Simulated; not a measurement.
For AlB2-type NbB₂, PBE-D3(BJ) (plane waves, PAW) gives:

```
Property              Result
-------------------  -------
lattice parameter a  3.084 Å
lattice parameter c  3.290 Å
```

**Question.** What does r²SCAN+rVV10 (plane waves, PAW) give for the same quantities?

**Answer.** 
- lattice constant a: 3.101 Å (rises by 0.6 %)
- lattice parameter c: 3.314 Å (grows by 0.7 %)

Changes are worked out from the printed values.

Unless a cell is named, each level is at its own relaxed cell (PBE-D3(BJ) 9.03, r²SCAN+rVV10 9.20 Å³/atom).

The program's density-functional and Hartree–Fock values are scalar-relativistic unless marked +SOC, with PAW data made under PBE.
